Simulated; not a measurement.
The complex Cu vacancy + Ti on the Cu site in fcc Cu (the Cu site; Cu 2.57 Å away) and its isolated parts, neutral cells.

Computed with PBE, PAW (plane waves to 420 eV). Set-up: 32-site cell; 6×6×6 shifted k-points; no Hubbard U; finite-size errors of tenths of an eV; the relaxation kept the symmetry of the starting site.

```json
[
 {"defect": "Cu vacancy", "charge": "0", "E_f, elements as references (eV)": "1.11"},
 {"defect": "Ti on the Cu site", "charge": "0", "E_f, elements as references (eV)": "0.11"}
]
```

### Question
Is the complex bound, and by how much?

### Answer
The complex has E_f = 1.18 eV: 1.11 + 0.11 − (1.18) = 0.04 eV, within the error of this cell, so no clear binding.
